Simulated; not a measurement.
The starting structures come from a database of crystals and need not be the phases stable at ambient conditions.

Crystal: BaLiF$_{3}$ (Pm-3m, cubic perovskite, not sure to be the ambient phase, 5 atoms a cell, 12.7 Å³ an atom); both levels run on this one cell.

Complex bands along the normal of (001) by the program (plane waves, PAW, no spin-orbit coupling). r2SCAN gives a gap of 7.39 eV and a slowest mid-gap decay of 0.520 1/Å.

Problem. What does PBE give on the same cell, and what does that do to the current through 2 nm?

Solution. Gap 6.73 eV, κ = 0.495 1/Å. The mid-gap transmission through 2 nm changes by exp(2 × 20 × (0.520 − 0.495)) = a factor of 2.7 against r2SCAN.

The program is a first-principles code.
